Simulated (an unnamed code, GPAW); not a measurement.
An unnamed-code input for a self-consistent single point of InSe (P6_3/mmc, 8 atoms in the cell) (DFT, PBE, plane waves, PAW files):

Unnamed-code input:
```yaml
crystal:
  lattice:
    - [4.020309, 0.000000, 0.000000]
    - [-2.010154, 3.481690, 0.000000]
    - [0.000000, 0.000000, 17.336070]
  atoms:
    - { symbol: In, position: [0.333333, 0.666667, 0.330300] }
    - { symbol: In, position: [0.666667, 0.333333, 0.669700] }
    - { symbol: In, position: [0.666667, 0.333333, 0.830300] }
    - { symbol: In, position: [0.333333, 0.666667, 0.169700] }
    - { symbol: Se, position: [0.333333, 0.666667, 0.597320] }
    - { symbol: Se, position: [0.666667, 0.333333, 0.402680] }
    - { symbol: Se, position: [0.666667, 0.333333, 0.097320] }
    - { symbol: Se, position: [0.333333, 0.666667, 0.902680] }
kpoints:
  mp_grid: { grid: [5, 5, 1] }
hamiltonian:
  xc: pbe
  pseudopotentials: { paw: { folder: ./paw }, kind: paw }
scf:
  occupations: { method: fermi_dirac, width: 0.01 }
output:
  forces: true
  eigenvalues: true
  stress: true
```

Give the GPAW input for the same structure, mesh, smearing and functional.

One input that does it (others would too):

```python
from ase import Atoms
from ase.units import GPa
from gpaw import GPAW

atoms = Atoms(['In', 'In', 'In', 'In', 'Se', 'Se', 'Se', 'Se'],
              cell=[[4.020309, 0.000000, 0.000000],
                    [-2.010154, 3.481690, 0.000000],
                    [0.000000, 0.000000, 17.336070]],
              scaled_positions=[[0.333333, 0.666667, 0.330300],
                                [0.666667, 0.333333, 0.669700],
                                [0.666667, 0.333333, 0.830300],
                                [0.333333, 0.666667, 0.169700],
                                [0.333333, 0.666667, 0.597320],
                                [0.666667, 0.333333, 0.402680],
                                [0.666667, 0.333333, 0.097320],
                                [0.333333, 0.666667, 0.902680]],
              pbc=True)

calc = GPAW(mode={'name': 'pw', 'ecut': 600},
            xc='PBE',
            kpts=(5, 5, 1),
            occupations={'name': 'fermi-dirac', 'width': 0.01},
            nbands=-6,
            convergence={'density': 1e-05, 'bands': -4},
            symmetry={'symmorphic': False, 'tolerance': 0.0005},
            maxiter=150,
            txt='-')

atoms.calc = calc

energy = atoms.get_potential_energy()
print('Energy (eV):', round(energy, 6))
forces = atoms.get_forces()
print('Forces (eV/Ang):')
print(forces.round(5))
stress = atoms.get_stress()
print('Stress (GPa, Voigt):', (stress / GPa).round(4))
```

Basis settings and potentials, where a program has them, do not carry over. This input uses DFT PBE, plane waves, GPAW PAW datasets PBE (gpaw-data 1.0.1).

The starting cell comes from a database of computed structures (which also holds hypothetical and non-ambient phases and stackings), without a prior relaxation at this level. Its lattice was rescaled by a random factor within 2.5 % of one. For this run, on top of that: lattice scaled by 0.98.
